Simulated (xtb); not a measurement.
xtb 6.7.1, GFN2-xTB: Zn(Cl)(OMe)(tmeda) (C[O][Zn]1([Cl])<-[N](C)(C)CC[N]->1(C)C), 31 atoms. The geometry is a generated start, not checked to be a minimum at this level.

```yaml
run_flags: --grad
method: GFN2-xTB
"--acc": 1 (default)
"--etemp (K)": 300 (default)
basis_functions: 73
valence_electrons: 72
```

Charge 0 and multiplicity 1 are set for this test and not shown to be the ground state.

One run each on 1 thread. Values of broydamp tried: 0.02, 0.05, 0.1, 0.2, 0.4 (default), 0.6, 0.8, 1.

Task: Predict the course of the SCC iterations along this series.

Result: Fewest SCC iterations, within one of each other: 0.4 (default) with 14, 0.6 with 14, 0.8 with 15, 1 with 15. The count rises to 26 at 0.02. All converge to one solution.

| broydamp | SCC iterations | end |
|---|---|---|
| 0.02 | 26 | same solution |
| 0.05 | 23 | same solution |
| 0.1 | 19 | same solution |
| 0.2 | 17 | same solution |
| 0.4 (default) | 14 | same solution |
| 0.6 | 14 | same solution |
| 0.8 | 15 | same solution |
| 1 | 15 | same solution |
